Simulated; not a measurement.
BeS (F-43m), PBEsol with spin-orbit coupling, rigid bands: Condition of this run: hydrostatic pressure 5 GPa (the target of the relaxation). band gap 2.76 eV, N_c = 1.89e19 cm⁻³ and N_v = 4.12e19 cm⁻³ at 300 K, conductivity masses of 0.358 mₑ (electrons) and 0.730 mₑ (holes). Take k_BT = 0.02585 eV.

Q: Find the intrinsic carrier density and the intrinsic Fermi level.

A: n_i = √(N_c N_v) exp(−E_g/2k_BT) = 2.79e19 × exp(−53.38) = 1.8e-4 cm⁻³. The level lies (k_BT/2) ln(N_v/N_c) = 10 meV from mid-gap (positive towards the conduction band). Each 0.1 eV added to the gap lowers n_i by a factor of 6.9.

Q: A film of it is 5 nm thick. Estimate the confinement energies in an infinite well.

A: ħ²π²/(2m t²) = 0.376 eV·nm²/(m/mₑ × t²) gives 42.0 meV for electrons and 20.6 meV for holes, so the gap would widen to about 2.82 eV. Finite barriers and nonparabolic bands lower this, and with several valleys or bands the heaviest mass along the normal sets the lowest level, not this average.

Q: What thermal injection velocity √(2k_BT/πm) limits a ballistic channel?

A: 8.99e6 cm/s for electrons and 6.30e6 cm/s for holes, a ratio of √(m_h/m_e) = 1.43, for dilute carriers.

Rigid, parabolic bands with the computed gap; masses take one relaxation time for all states.
